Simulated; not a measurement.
```yaml
crystal:
  lattice:
    - [4.06308, 0.00000, 0.00000]
    - [-2.03154, 3.51873, 0.00000]
    - [0.00000, 0.00000, 19.78020]
  atoms:
    - { symbol: Be, position: [0.00000, 0.00000, 0.99243] }
    - { symbol: Te, position: [0.00000, 0.00000, 0.11645] }
    - { symbol: Be, position: [0.33333, 0.66667, 0.15652] }
    - { symbol: Te, position: [0.33333, 0.66667, 0.27992] }
    - { symbol: Zn, position: [0.66667, 0.33333, 0.33448] }
    - { symbol: Se, position: [0.66667, 0.33333, 0.45882] }
    - { symbol: Zn, position: [0.00000, 0.00000, 0.50062] }
    - { symbol: Se, position: [0.00000, 0.00000, 0.62594] }
    - { symbol: Zn, position: [0.33333, 0.66667, 0.66780] }
    - { symbol: Se, position: [0.33333, 0.66667, 0.79309] }
    - { symbol: Zn, position: [0.66667, 0.33333, 0.83512] }
    - { symbol: Se, position: [0.66667, 0.33333, 0.96091] }
```

Method: PBE (plane waves to 420 eV, PAW). Spin–orbit coupling is left out; with elements this heavy it can move edges by tenths of an eV. Its k-point mesh 9×9×2, Fermi–Dirac width 0.01 eV.

This cell holds two materials in layers. Name them, and give its gap.

A (111) superlattice of 2 double layers of BeTe and 4 of ZnSe (both in the zinc blende type), in-plane lattice that of GaAs; the cell holds Be2Te2Zn4Se4.
```
Quantity                                                                                Result
-----------------------------------------------------------------------  ---------------------
strain of bulk BeTe held on this lattice, in plane and along the normal  +1.45 %, then -0.57 %
PBE gap of the superlattice over the mesh and listed points off it                     0.78 eV
```
